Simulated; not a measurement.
Start of a relaxation of wurtzite ZnO, (0001) cell, strained to GaN +3.0% (held in plane at the lattice of GaN strained by +3 %):

```yaml
crystal:
  lattice:
    - [3.31469, 0.00000, 0.00000]
    - [-1.65734, 2.87060, 0.00000]
    - [0.00000, 0.00000, 5.28368]
  atoms:
    - { symbol: Zn, position: [0.33333, 0.66667, 0.00000] }
    - { symbol: O, position: [0.33333, 0.66667, 0.37600] }
    - { symbol: Zn, position: [0.66667, 0.33333, 0.50000] }
    - { symbol: O, position: [0.66667, 0.33333, 0.87600] }
```

Computed with PBE (plane waves to 420 eV, PAW). Spin–orbit coupling is left out. Its k-point mesh 12×12×6, Fermi–Dirac width 0.01 eV.

Held fixed: cell quantities a, b, angles; free forces relaxed under 0.01 eV/Å.

Problem. What does it relax into, and how much energy is released?

Solution. The energy falls by 0.008 eV, and the end has space group P6_3mc, which the start had and the run cannot lower.

```yaml
crystal:
  lattice:
    - [3.31469, 0.00000, 0.00000]
    - [-1.65734, 2.87060, 0.00000]
    - [0.00000, 0.00000, 5.24081]
  atoms:
    - { symbol: Zn, position: [0.33333, 0.66667, 0.99595] }
    - { symbol: O, position: [0.33333, 0.66667, 0.38005] }
    - { symbol: Zn, position: [0.66667, 0.33333, 0.49595] }
    - { symbol: O, position: [0.66667, 0.33333, 0.88005] }
```
